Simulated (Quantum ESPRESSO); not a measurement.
Relaxation of cell and atoms of Sb₂Au (Fm-3m, 3 atoms in the cell) at several settings

```
CELL_PARAMETERS angstrom
     -3.32800     0.00000     3.32800
      0.00000     3.32800     3.32800
     -3.32800     3.32800     0.00000
ATOMIC_POSITIONS crystal
  Au 0.00000 0.00000 0.00000
  Sb 0.25000 0.25000 0.25000
  Sb 0.75000 0.75000 0.75000
```

Base: LDA (PZ), GBRV 1.5 ultrasoft (LDA) pseudopotentials (Quantum ESPRESSO). Its settings: ecutwfc = 40 Ry; ecutrho = 320 Ry; occupations = smearing; smearing = cold; degauss = 0.0147 Ry; potentials = {Au: au_lda_v1.uspp.F.UPF, Sb: sb_lda_v1.4.uspp.F.UPF}; K_POINTS = automatic 9 9 9 0 0 0; conv_thr = 1e-11 Ry. Starting volume 24.57 Å³ per atom.

Each line gives the change from the base single point and the result:

- calculation: scf → vc-relax; tprnfor: true → default; tstress: true → default: pressure 0.00 GPa; final cell a = b = c = 4.7544 Å, α = β = γ = 60.00°; final volume per atom 25.33 Å³; relaxation steps 3; free energy against the base single point -6.8 meV/atom.
- calculation: scf → vc-relax; tprnfor: true → default; tstress: true → default; ecutwfc: 40 Ry → 24 Ry; ecutrho: 320 Ry → 192 Ry: pressure -110.56 GPa; final cell a = b = c = 4.356 Å, α = β = γ = 60.00°; final volume per atom 19.49 Å³; relaxation steps 4; free energy against the base single point 3847.3 meV/atom. This cell is an artefact of too low a cutoff, not an equilibrium: the relaxation kept the plane waves of the starting cell, and the pressure and energy come from a last run with the basis rebuilt for the final cell. Most of the energy difference comes from the change of cutoff.

The starting cell comes from a database of published, mostly measured structures (it also holds non-ambient and calculated ones), without a prior relaxation at this level. It is an idealised fluorite structure, which symmetry holds during the relaxation; real AuSb₂ (aurostibite) has the pyrite structure, with Sb–Sb pairs, so the relaxed volume here doesn't test LDA against the real compound.
